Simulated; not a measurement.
Formation enthalpy of ZrSi (model structure, from the rocksalt type, Fm-3m, No. 225) at several levels of theory

No measured value is used here.

| level (code) | value (eV/atom) |
|---|---|
| PBE | ? |
| PBEsol | -0.747 |
| PBE-D3(BJ) | -0.749 |

Q: What belongs in the gaps?

A: 
- PBE, value (eV/atom): -0.704

Each level is taken at its own relaxed cell. The program's density-functional and Hartree–Fock values are scalar-relativistic unless marked +SOC, with PAW data made under PBE.

A model structure was made by putting elements into a prototype or built by hand; it is no filed structure, need not be a known phase, and can be a saddle point held by its symmetry.
